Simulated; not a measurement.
```
GaSb
1.0
    0.00000     3.10020     3.10020
    3.10020     0.00000     3.10020
    3.10020     3.10020     0.00000
Ga Sb
1 1
Direct
  0.00000   0.00000   0.00000
  0.75000   0.75000   0.75000
```

Computed with PBEsol, rigid bands (plane waves, PAW, scalar-relativistic). Condition of this run: hydrostatic pressure -2 GPa (the target of the relaxation). Cell: cell and atoms relaxed with PBEsol, then loaded as said.

Q: Is this a good metal at this level?

A: No gap shows at this level, but r2SCAN opens one on the same cell, so the missing gap may be the functional's error (that test had no spin-orbit coupling). N(E_F) = 0.0023 states/eV a cell at 300 K and the Drude plasma energy along the best axis is 0.168 eV, against 9 to 13 eV for Cu, Ag and Al at such levels.

Spin-orbit coupling is left out; it can open or close a small gap.
